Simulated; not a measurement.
Start of a relaxation of TaSe2 on TaSe2 on TaSe2 on TaSe2 (TaSe2 trigonal-prismatic (1H); facing atoms over hollows or bridges):

```xyz
12
Lattice="3.4374 0.0000 0.0000 -1.7187 2.9769 0.0000 0.0000 0.0000 40.7400" Properties=species:S:1:pos:R:3 pbc="T T T"
Se     1.7187     0.9923     9.0000
Ta     0.0000     1.9846    10.6800
Se     1.7187     0.9923    12.3600
Se     0.0000     0.0000    15.4600
Ta     1.7187     0.9923    17.1400
Se     0.0000     0.0000    18.8200
Se     0.0000     1.9846    21.9200
Ta    -1.7187     2.9769    23.6000
Se     0.0000     1.9846    25.2800
Se     1.7187     0.9923    28.3800
Ta     0.0000     1.9846    30.0600
Se     1.7187     0.9923    31.7400
```

These are PBE+D3(BJ) (plane waves to 420 eV, PAW) values and carry that method's errors. Scalar-relativistic, without spin–orbit coupling; the runs are not spin-polarised. Its k-point mesh 15×15×1, Fermi–Dirac width 0.05 eV. A dipole correction is on.

Held fixed: the whole cell; free forces relaxed under 0.012 eV/Å.

**Question.** What does it relax into, and how much energy is released?

**Answer.** The energy falls by 0.028 eV, and the end has space group P3m1, which the start had and the run cannot lower; the largest move of an atom within the cell is 0.284 Å (Ta2).

```xyz
12
Lattice="3.4374 0.0000 0.0000 -1.7187 2.9769 0.0000 0.0000 0.0000 40.7400" Properties=species:S:1:pos:R:3 pbc="T T T"
Se     1.7187     0.9923     9.2756
Ta     0.0000     1.9846    10.9637
Se     1.7187     0.9923    12.6350
Se     0.0000     0.0000    15.5548
Ta     1.7187     0.9923    17.2339
Se     0.0000     0.0000    18.9056
Se     0.0000     1.9846    21.8277
Ta    -1.7187     2.9769    23.5047
Se     0.0000     1.9846    25.1783
Se     1.7187     0.9923    28.1106
Ta     0.0000     1.9846    29.7832
Se     1.7187     0.9923    31.4668
```
